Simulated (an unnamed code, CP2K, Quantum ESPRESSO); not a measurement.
**Code comparison for GeO2 (P4_2/mnm, 6 atoms in the cell)**

Relaxation of cell and atoms.

```yaml
crystal:
  lattice:
    - [4.38948, 0.00000, 0.00000]
    - [0.00000, 4.38948, 0.00000]
    - [0.00000, 0.00000, 2.86155]
  atoms:
    - { symbol: Ge, position: [0.50000, 0.50000, 0.50000] }
    - { symbol: Ge, position: [0.00000, 0.00000, 0.00000] }
    - { symbol: O, position: [0.69423, 0.69423, 0.00000] }
    - { symbol: O, position: [0.30577, 0.30577, 0.00000] }
    - { symbol: O, position: [0.80577, 0.19423, 0.50000] }
    - { symbol: O, position: [0.19423, 0.80577, 0.50000] }
```

Shared settings, as the unnamed code writes them: kpoints.mp_grid.grid = 7 7 10; scf.occupations.method = fermi_dirac; scf.occupations.width = 0.05 eV. Potentials and cutoffs stand in the table.

```tsv
code	model	final volume (Å³/atom)	gap on the mesh (eV)	cutoff
unnamed code	PBE, PAW files	9.75	1.218	default
Quantum ESPRESSO	PBE, GBRV 1.5 ultrasoft (PBE) pseudopotentials	9.74	1.262	50 Ry
CP2K	PBE, GPW, DZVP-MOLOPT-SR-GTH basis, GTH-PBE potentials (GTH_POTENTIALS)	9.88	0.913	grid 450 Ry
```

Gaps are read on the mesh.

The spread over the programs that give each value: final volume within 0.14 Å³/atom; gap on the mesh within 0.349 eV.

CP2K uses small atom-centred bases, whose incompleteness enters pressures, forces and empty levels differently from a plane-wave cutoff. Its Ge potential also keeps the 3d electrons in the core (32 electrons in the cell), while the unnamed code and Quantum ESPRESSO treat them as valence (52 electrons), so the differences of CP2K's row can't be put down to the basis alone. The programs treat the finite-basis stress differently while the cell relaxes: the unnamed code adds an estimate of it.

The starting cell comes from a database of computed structures (which also holds hypothetical and non-ambient phases and stackings), without a prior relaxation at this level. Its lattice was rescaled by a random factor within 2.5 % of one.

Left out of this page: SIESTA (failed or unconverged).

Keys are those of the unnamed code.
